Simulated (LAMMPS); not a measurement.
An MD run on Al (fcc), a cell 117 Å long along the (110) normal (4800 atoms) with 56 % of it melted and the whole then held at 650 K and zero normal pressure.

Computed with classical MD, pair style eam/alloy, file AlCu.eam.alloy, run in LAMMPS.

**Question.** Predict the direction, the interface speed (growth positive).

**Answer.** direction: the crystal grows; interface speed (growth positive): 61 ± 2 m/s.
